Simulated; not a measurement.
Start from TiB2 (space group P6/mmm, No. 191; a = 2.9939 Å, c = 3.1595 Å).

All numbers come from LDA/PAW, no spin-orbit coupling.

Strains are applied to the cell and any free atomic positions relax.

One change was made to it. Results:

The energy goes up by 27 meV/atom; the pressure (mean of the normal stresses, compression positive) goes from zero to 19.2 GPa.

### Question
Name the change that was made.
(A) isotropic strain +2.50 %
(B) isotropic strain −2.00 %
(C) isotropic strain −1.50 %
(D) isotropic strain +2.00 %

### Answer
B, isotropic strain −2.00 %. For comparison, the energy relative to the base in the other runs: isotropic strain −1.50 % gives +15 meV/atom; isotropic strain +2.50 % gives +38 meV/atom; isotropic strain +2.00 % gives +24 meV/atom.

A case with no gap was solved on a k-mesh chosen for an insulator, which is coarse for it. Stability against distortions was not tested. The final runs are not spin-polarised.
